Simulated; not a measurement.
## Ti2Al(C,N): Al4Ti8CN3

A 16-atom cell of Ti2Al(C,N) started in the 211 MAX phase structure, site fractions C 0.250, N 0.750, short-range order +0.11 in the first shell of the mixed sites (0 is random, a negative value favours unlike neighbours), space group P2/m at the end, an ordered arrangement that its symmetry holds.

The mixing enthalpy is taken against the end members in the 211 MAX phase type (which need not be the stable form of AlTi2C and AlTi2N), relaxed in the same cell and mesh.

Method: PBE (plane waves to 420 eV, PAW). Scalar-relativistic, without spin–orbit coupling; the runs are not spin-polarised. Its k-point mesh 10×6×3, Fermi–Dirac width 0.05 eV.

* **volume per atom**: 13.41 Å³
* **Al–Ti bonds**: 2.848 Å on average, from 2.837 to 2.858 (24)
* **N–Ti bonds**: 2.087 Å on average, from 2.083 to 2.090 (18)
* **C–Ti bonds**: 2.095 Å on average, from 2.092 to 2.097 (6)
* **mixing enthalpy per site of the mixed sublattice**: -24 meV
* **departure of the mean lattice parameter from Vegard's line**: under 0.15 %, inside the noise of the relaxations

```
CELL_PARAMETERS angstrom
      3.01358     0.00000     0.00000
      0.00000     5.21862    -0.00039
      0.00000    -0.00101    13.64506
ATOMIC_POSITIONS crystal
  Ti 0.00000 0.33136 0.08518
  Ti 0.50000 0.83472 0.08440
  Ti 0.50000 0.16528 0.91560
  Ti 0.00000 0.66864 0.91482
  Ti 0.50000 0.16688 0.58463
  Ti 0.00000 0.66677 0.58479
  Ti 0.00000 0.33323 0.41521
  Ti 0.50000 0.83312 0.41537
  Al 0.00000 0.33258 0.74954
  Al 0.50000 0.83406 0.74898
  Al 0.50000 0.16594 0.25102
  Al 0.00000 0.66742 0.25046
  N  0.00000 0.00000 0.00000
  C  0.50000 0.50000 0.00000
  N  0.00000 0.00000 0.50000
  N  0.50000 0.50000 0.50000
```
